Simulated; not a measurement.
```
CELL_PARAMETERS angstrom
      6.32824    -0.00119    -3.16228
      3.16465    -6.32116    -0.00133
     -3.16576    -0.00188    -6.32785
ATOMIC_POSITIONS crystal
  Mo 0.80007 0.74981 0.85010
  Mo 0.19998 0.49983 0.89961
  Mo 0.59980 0.25013 0.94968
  Mo 0.20018 0.74991 0.64967
  Mo 0.60001 0.49998 0.69999
  Mo 0.60046 0.74977 0.45031
  Mo 0.99999 0.25002 0.75001
  Mo 0.39982 0.00009 0.80033
  Mo 0.00020 0.49987 0.50032
  Mo 0.40002 0.25017 0.55039
  Mo 0.79993 0.00019 0.59990
  W  0.00044 0.74972 0.25005
  Mo 0.40041 0.49944 0.30003
  Mo 0.80038 0.24978 0.35013
  Mo 0.39948 0.74994 0.04977
  Mo 0.79962 0.50022 0.09987
  Mo 0.20052 0.00006 0.40023
  Mo 0.19959 0.25056 0.14997
  W  0.59956 0.00028 0.19995
  Mo 0.99954 0.00023 0.99969
```

The mixing enthalpy is taken against the end members in the body-centred cubic type, relaxed in the same cell and mesh.

The numbers are results of PBE (plane waves to 420 eV, PAW), not measurements. No spin–orbit coupling; the runs are not spin-polarised. Its k-point mesh 5×5×5, Fermi–Dirac width 0.05 eV.

### Question
Give the composition and order of this alloy cell, and its volume, bond lengths and mixing enthalpy.

### Answer
A 20-atom cell of (Mo,W) started in the body-centred cubic structure, site fractions Mo 0.900, W 0.100, short-range order +0.03 among the nearest mixed sites of the first mixed sublattice (0 is random, a negative value favours unlike neighbours), space group P-1 at the end. The bond averages below mix the first and second neighbour shells of the body-centred cubic structure; the one W–W pair is a first neighbour, so its shorter length doesn't mean a shorter bond than between the other first neighbours.
| Quantity | Result |
|---|---|
| volume per atom | 15.82 Å³ |
| Mo–Mo bonds (within 1.22 times the sum of covalent radii) | 2.919 Å on average, from 2.735 to 3.170 (113) |
| Mo–W bonds (within 1.22 times the sum of covalent radii) | 2.935 Å on average, from 2.738 to 3.165 (26) |
| W–W bonds (within 1.22 times the sum of covalent radii) | 2.744 Å on average, from 2.744 to 2.744 (1) |
| mixing enthalpy per site of the mixed sublattice | -1 meV, close to zero; its sign isn't settled at this one k-point mesh |
| departure of the mean lattice parameter from Vegard's line | under 0.15 %, inside the noise of the relaxations |
